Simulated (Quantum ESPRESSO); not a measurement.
Output of a Quantum ESPRESSO run (abridged):

```
     G-vector sticks info
     --------------------
     sticks:   dense  smooth     PW     G-vecs:    dense   smooth      PW
     Sum        1869    1487    457                52865    37753    6525

     bravais-lattice index     =            7
     lattice parameter (alat)  =      12.2403  a.u.
     unit-cell volume          =    1104.8150 (a.u.)^3
     number of atoms/cell      =            6
     number of atomic types    =            2
     number of electrons       =        52.00
     number of Kohn-Sham states=           31
     kinetic-energy cutoff     =      40.0000  Ry
     charge density cutoff     =     200.0000  Ry
     scf convergence threshold =      1.0E-10
     mixing beta               =       0.3000
     number of iterations used =            8  plain     mixing
     Exchange-correlation= SLA  PW   PSX  PSC
                           (   1   4  10   8   0   0   0)

     crystal axes: (cart. coord. in units of alat)
               a(1) = (   0.500000  -0.500000   0.602444 )
               a(2) = (   0.500000   0.500000   0.602444 )
               a(3) = (  -0.500000  -0.500000   0.602444 )

     reciprocal axes: (cart. coord. in units 2 pi/alat)
               b(1) = (  1.000000 -1.000000  0.000000 )
               b(2) = (  0.000000  1.000000  0.829952 )
               b(3) = ( -1.000000  0.000000  0.829952 )

     ./pb_pbesol_v1.uspp.F.UPF
     Pseudo is Ultrasoft + core correction, Zval = 14.0
     Using radial grid of  899 points,  6 beta functions with:
     Q(r) pseudized with  6 coefficients,  rinner =    1.000   1.000   1.000
                                                       1.000   1.000

     ./se_pbesol_v1.uspp.F.UPF
     Pseudo is Ultrasoft + core correction, Zval =  6.0
     Using radial grid of  877 points,  6 beta functions with:
     Q(r) pseudized with  8 coefficients,  rinner =    1.300   1.300   1.300
   [... lines left out ...]

   Crystallographic axes

     site n.     atom                  positions (cryst. coord.)
         1        Pb     tau(   1) = (  0.0000000  0.2500000  0.2500000  )
         2        Pb     tau(   2) = (  0.0000000  0.7500000  0.7500000  )
         3        Se     tau(   3) = ( -0.7596400  0.1298200  0.6298200  )
         4        Se     tau(   4) = ( -0.2403600  0.8701800  0.3701800  )
         5        Se     tau(   5) = ( -0.5000000  0.3701800  0.1298200  )
         6        Se     tau(   6) = ( -0.5000000  0.6298200  0.8701800  )

     number of k points=    18  Gaussian smearing, width (Ry)=  0.0037
                       cart. coord. in units 2pi/alat
        k(    1) = (   0.0000000   0.0000000   0.1659904), wk =   0.0320000
        k(    2) = (  -0.2000000   0.0000000   0.3319808), wk =   0.1280000
        k(    3) = (   0.6000000   0.0000000  -0.3319808), wk =   0.1280000
   [... 15 lines left out ...]

     Dense  grid:    52865 G-vectors     FFT dimensions: (  54,  54,  54)

     Smooth grid:    37753 G-vectors     FFT dimensions: (  45,  48,  48)

     Initial potential from superposition of free atoms

     starting charge      51.9955, renormalised to      52.0000

     negative rho (up, down):  3.106E-02 0.000E+00
     Self-consistent Calculation

     iteration #  1     ecut=    40.00 Ry     beta= 0.30
     Davidson diagonalization with overlap

---- Real-time Memory Report at c_bands before calling an iterative solver
           216 MiB given to the printing process from OS
            88 MiB allocation reported by mallinfo(arena+hblkhd)
------------------
     ethr =  1.00E-02,  avg # of iterations =  2.1

     Threshold (ethr) on eigenvalues was too large:
     Diagonalizing with lowered threshold

     Davidson diagonalization with overlap

---- Real-time Memory Report at c_bands before calling an iterative solver
           269 MiB given to the printing process from OS
           101 MiB allocation reported by mallinfo(arena+hblkhd)
------------------
     ethr =  2.33E-04,  avg # of iterations =  2.3

     negative rho (up, down):  3.020E-02 0.000E+00

     total energy              =    -501.12474650 Ry
     estimated scf accuracy    <       0.11631857 Ry

     iteration #  2     ecut=    40.00 Ry     beta= 0.30
     Davidson diagonalization with overlap

   [... lines left out ...]
     estimated scf accuracy    <       0.00446541 Ry

   [... 6 blocks of this kind left out ...]

     iteration # 10     ecut=    40.00 Ry     beta= 0.30
     Davidson diagonalization with overlap

---- Real-time Memory Report at c_bands before calling an iterative solver
           288 MiB given to the printing process from OS
           118 MiB allocation reported by mallinfo(arena+hblkhd)
------------------
     ethr =  9.46E-12,  avg # of iterations =  5.6

     negative rho (up, down):  2.986E-02 0.000E+00

     total energy              =    -501.13028101 Ry
     estimated scf accuracy    <          7.2E-10 Ry

     iteration # 11     ecut=    40.00 Ry     beta= 0.30
     Davidson diagonalization with overlap

---- Real-time Memory Report at c_bands before calling an iterative solver
           288 MiB given to the printing process from OS
           118 MiB allocation reported by mallinfo(arena+hblkhd)
------------------
     ethr =  1.39E-12,  avg # of iterations =  5.0

     negative rho (up, down):  2.986E-02 0.000E+00
     End of self-consistent calculation

          k = 0.0000 0.0000 0.1660 (  4735 PWs)   bands (ev):

    -9.4754  -9.4742  -9.4742  -9.4412  -9.4150  -9.4118  -9.4118  -9.4037
    -9.3938  -9.3842  -7.3373  -6.2833  -3.9635  -3.9635  -0.7955  -0.2834
     2.7859   3.4309   3.4309   3.4864   3.9991   4.3429   4.7153   4.7153
     5.1643   7.5281   9.6521   9.6521  10.4630  10.4630  11.4109

     occupation numbers
     1.0000   1.0000   1.0000   1.0000   1.0000   1.0000   1.0000   1.0000
     1.0000   1.0000   1.0000   1.0000   1.0000   1.0000   1.0000   1.0000
     1.0000   1.0000   1.0000   1.0000   1.0000   1.0000   1.0000   1.0000
     1.0000   0.7461   0.0000   0.0000   0.0000   0.0000   0.0000

          k =-0.2000 0.0000 0.3320 (  4719 PWs)   bands (ev):

    -9.4595  -9.4568  -9.4497  -9.4360  -9.4258  -9.4235  -9.4170  -9.4105
    -9.4040  -9.3980  -7.1607  -6.3851  -4.0746  -4.0626  -0.8516  -0.6716
     2.5374   3.0583   3.8996   4.0287   4.1132   4.7426   5.1284   5.3864
     6.0351   7.1500   8.8662   9.2486   9.6905   9.9439  10.8972

     occupation numbers
     1.0000   1.0000   1.0000   1.0000   1.0000   1.0000   1.0000   1.0000
     1.0000   1.0000   1.0000   1.0000   1.0000   1.0000   1.0000   1.0000
     1.0000   1.0000   1.0000   1.0000   1.0000   1.0000   1.0000   1.0000
     1.0000   1.0000   0.0000   0.0000   0.0000   0.0000   0.0000

   [... 16 blocks of this kind left out ...]

     the Fermi energy is     7.5515 ev

!    total energy              =    -501.13028102 Ry
     estimated scf accuracy    <          3.9E-11 Ry
     smearing contrib. (-TS)   =      -0.00005793 Ry
     internal energy E=F+TS    =    -501.13022308 Ry

     The total energy is F=E-TS. E is the sum of the following terms:
     one-electron contribution =     -81.49821018 Ry
     hartree contribution      =      71.99726582 Ry
     xc contribution           =    -243.52916770 Ry
     ewald contribution        =    -248.10011102 Ry

     convergence has been achieved in  11 iterations

     negative rho (up, down):  2.986E-02 0.000E+00

     Forces acting on atoms (cartesian axes, Ry/au):

     atom    1 type  1   force =    -0.00000000    0.00000000    0.00000000
     atom    2 type  1   force =     0.00000000    0.00000000   -0.00000000
     atom    3 type  2   force =    -0.00524791    0.00524791   -0.00000000
     atom    4 type  2   force =     0.00524791   -0.00524791    0.00000000
     atom    5 type  2   force =    -0.00524791   -0.00524791    0.00000000
     atom    6 type  2   force =     0.00524791    0.00524791    0.00000000

     Total force =     0.014843     Total SCF correction =     0.000006

     negative rho (up, down):  2.986E-02 0.000E+00
          total   stress  (Ry/bohr**3)                   (kbar)     P=      -19.71
  -0.00013357   0.00000000   0.00000000          -19.65        0.00        0.00
   0.00000000  -0.00013357  -0.00000000            0.00      -19.65       -0.00
   0.00000000  -0.00000000  -0.00013483            0.00       -0.00      -19.83

   JOB DONE.
```

Question: What input produced this log?

Answer: Other spellings and defaults could give the same log, and not every line can be read from it. The input that was run (DFT, PBEsol, plane waves, GBRV 1.5 ultrasoft (PBESOL) pseudopotentials):

```fortran
&CONTROL
  calculation = 'scf',
  prefix = 'pbse2',
  outdir = './tmp',
  pseudo_dir = './',
  verbosity = 'high',
  tprnfor = .true.,
  tstress = .true.,
/
&SYSTEM
  ibrav = 7,
  A = 6.477270000,
  C = 7.804390000,
  nat = 6,
  ntyp = 2,
  ecutwfc = 40,
  ecutrho = 200,
  occupations = 'smearing',
  smearing = 'gauss',
  degauss = 0.0036749,
/
&ELECTRONS
  conv_thr = 1.0d-10,
  mixing_beta = 0.3,
/
ATOMIC_SPECIES
Pb   207.2000  pb_pbesol_v1.uspp.F.UPF
Se    78.9710  se_pbesol_v1.uspp.F.UPF
ATOMIC_POSITIONS {alat}
Pb    0.000000000    0.000000000    0.301222197
Pb    0.000000000    0.000000000    0.903666591
Se   -0.629820000    0.129820000    0.000000000
Se    0.129820000    0.370180000    0.602444394
Se   -0.129820000    0.370180000    0.000000000
Se   -0.370180000    0.129820000    0.602444394
K_POINTS {automatic}
5 5 5  1 1 1
```

The starting cell comes from a database of computed structures (which also holds hypothetical and non-ambient phases and stackings), without a prior relaxation at this level. The run gives no clean gap (levels at the Fermi energy touch, overlap or are partly filled at this smearing), which alone does not show that the compound is a metal.
